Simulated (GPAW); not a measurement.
## A short convergence ladder for PrY (P-6m2, 2 atoms in the cell)

```xyz
2
Lattice="3.7315 0.0000 0.0000 -1.8658 3.2316 0.0000 0.0000 0.0000 5.9646" Properties=species:S:1:pos:R:3 pbc="T T T"
Pr     1.8658     1.0772     0.0000
Y      0.0000     0.0000     2.9823
```
Moments meant for the start (each program seeds them in its own way; μB, in the order of the atoms Pr Y): 2.0 0.0.

Base method: LDA (Perdew-Wang 92), GPAW PAW datasets LDA (gpaw-data 1.0.1) (plane waves; GPAW 25.7.0).

Base settings: spinpol = true; mode = pw; ecut = 800 eV; xc = LDA; kpts = 5 5 3; mesh shift (steps) = 0 0 0; occupations.name = methfessel-paxton; occupations.width = 0.1 eV; occupations.order = 0; nbands = -10.

Core times come from one kind of shared machine, to one figure; runs under 30 s give none.

**The force threshold of a relaxation**

On PrY (P3m1, 2 atoms in the cell): one atom moved by 0.15 angstrom.

In this ladder: convergence.density = 1e-05 e/electron; optimizer = BFGS.

The mesh stays at the base's, so the ladder's end is converged at best in this setting alone.

Only quantities that move along the ladder and can be compared are tabulated.

```tsv
fmax	free energy less the last step's (meV/atom)	largest force left (eV/Å)	relaxation steps	core time / last (rough)
0.2 eV/Å	6.93	0.1965	1	0.6
0.05 eV/Å	0.12	0.0260	2	0.6
0.02 eV/Å	0.07	0.0196	2	0.9
0.005 eV/Å	0.00	0.0014	3	1
```

Coarsest fmax that holds the free energy within 0.5 meV/atom of the last step, with all finer ones: 0.05 eV/Å; the step before is off by 6.9 meV/atom.

The runs at 0.05 and 0.02 eV/Å start alike and stop after the same number of steps, so the differences between these two rows are scatter between runs, not an effect of the threshold. The largest force left is bounded by fmax itself.

On the base run: the starting cell comes from a database of computed structures (which also holds hypothetical and non-ambient phases and stackings), without a prior relaxation at this level. Its lattice was rescaled by up to half a per cent. The starting moments vanished: the run ended non-magnetic, which need not be the lowest state. The f electrons are in the valence without U or exact exchange, which can misplace them near the Fermi level. Spin-orbit terms, which matter for f shells, are left out. In the base run, with a pressure of about -8 GPa the cell is away from its equilibrium volume at this level. Without a gap this mesh is coarse (it stands for a supercell whose shortest vector is 18 Å).

Left out of this page: 4 runs of the series failed or unconverged.
